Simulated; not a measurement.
# Worked sum: energy of one form of NaH3(SeO3)2 over another

Subject: the energy of one form of NaH3(SeO3)2 over another. The value is E(A) − E(B), in meV per atom.

A: NaH3(SeO3)2 (Pc), 24 atoms in the cell; this is a cell whose start was taken from, or built on, an entry of a structure database, and that this text hasn't matched to a measured one.
```yaml
crystal:
  lattice:
    - [0.00000, 5.04526, 0.00000]
    - [-5.87894, 0.00000, -0.01123]
    - [0.28467, 0.00000, 10.54471]
  atoms:
    - { symbol: Na, position: [0.72283, 0.48354, 0.49881] }
    - { symbol: Na, position: [0.27717, 0.98354, 0.99881] }
    - { symbol: H, position: [0.19738, 0.43704, 0.67686] }
    - { symbol: H, position: [0.80262, 0.93704, 0.17686] }
    - { symbol: H, position: [0.20489, 0.60568, 0.33302] }
    - { symbol: H, position: [0.79511, 0.10568, 0.83302] }
    - { symbol: H, position: [0.69649, 0.97270, 0.51236] }
    - { symbol: H, position: [0.30351, 0.47270, 0.01236] }
    - { symbol: Se, position: [0.37358, 0.01483, 0.67632] }
    - { symbol: Se, position: [0.62642, 0.51483, 0.17632] }
    - { symbol: Se, position: [0.13139, 0.99661, 0.33550] }
    - { symbol: Se, position: [0.86861, 0.49661, 0.83550] }
    - { symbol: O, position: [0.07311, 0.62092, 0.94032] }
    - { symbol: O, position: [0.92689, 0.12092, 0.44032] }
    - { symbol: O, position: [0.44764, 0.37123, 0.04626] }
    - { symbol: O, position: [0.55236, 0.87123, 0.54626] }
    - { symbol: O, position: [0.54932, 0.79122, 0.14956] }
    - { symbol: O, position: [0.45068, 0.29122, 0.64956] }
    - { symbol: O, position: [0.95983, 0.20499, 0.85828] }
    - { symbol: O, position: [0.04017, 0.70499, 0.35828] }
    - { symbol: O, position: [0.55833, 0.95264, 0.80541] }
    - { symbol: O, position: [0.44167, 0.45264, 0.30541] }
    - { symbol: O, position: [0.97375, 0.03393, 0.18551] }
    - { symbol: O, position: [0.02625, 0.53393, 0.68551] }
```

B: NaH3(SeO3)2 (P2₁/c), 24 atoms in the cell, relaxed within this symmetry, which holds two of the six H on inversion centres, midway between two O; this is a cell whose start was taken from, or built on, an entry of a structure database, and that this text hasn't matched to a measured one.
```xyz
24
Lattice="4.6545 0.0000 0.0260 0.0000 -6.2846 0.0000 -0.7536 0.0000 -10.6759" Properties=species:S:1:pos:R:3 pbc="T T T"
Na     1.9505    -3.1423    -5.3249
Na     0.0000     0.0000     0.0000
H      1.9505     0.0000    -5.3249
H      0.0000    -3.1423     0.0000
H      1.6215    -6.0140    -2.0393
H      2.2794    -0.2706    -8.6105
H      0.3289    -2.8717    -3.2856
H      3.5720    -3.4128    -7.3642
Se     1.9457    -2.3871    -1.6178
Se     1.9552    -3.8975    -9.0320
Se     0.0047    -5.5293    -3.7071
Se     3.8962    -0.7552    -6.9427
O      1.2707    -5.4236    -9.1097
O      2.6303    -0.8610    -1.5402
O     -0.0738    -2.2813    -6.8912
O      3.9747    -4.0032    -3.7587
O      1.2748    -5.3696    -4.8894
O      2.6261    -0.9150    -5.7605
O      0.6757    -2.2273    -0.4355
O      3.2252    -4.0573   -10.2143
O      1.0297    -2.1338    -3.1680
O      2.8713    -4.1508    -7.4819
O      0.9208    -5.2761    -2.1570
O      2.9801    -1.0085    -8.4929
```

Method: PAW, neutral cells at 0 K with nuclei at rest, on structures from PBE. The program runs with its default PAW set. Larger cells are relaxed from a start prepared with the learned potential CHGNet, on a coarser mesh till forces fall under 0.03 eV/Å, which some starts already meet. A dispersion term (D3(BJ), or D4 for r2SCAN) was computed beside these levels and is taken off wherever the name lacks it.

Total energies of the cells in eV, at zero smearing width. They compare only within one column; the weights balance every element.

| cell | atoms | weight | PBE |
|---|---|---|---|
| A: NaH3(SeO3)2 (Pc) | 24 | +1 | -31748.93931 |
| B: NaH3(SeO3)2 (P2₁/c) | 24 | −1 | -31748.26202 |

PBE: (-31748.93931) − (-31748.26202) = -0.677 eV; dividing by 24 atoms gives -28 meV/atom.

The value holds for B with these H kept centred; moving them off centre, which would break the symmetry, wasn't tried and might lower B's energy.

What follows from the PBE value: Against the thermal energy at 300 K, k_BT = 25.9 meV, the difference of 28.2 meV per atom is 1.1 k_BT. To turn the order at 1000 K, where k_BT = 86.2 meV, the higher one would need 0.33 k_B per atom more entropy.
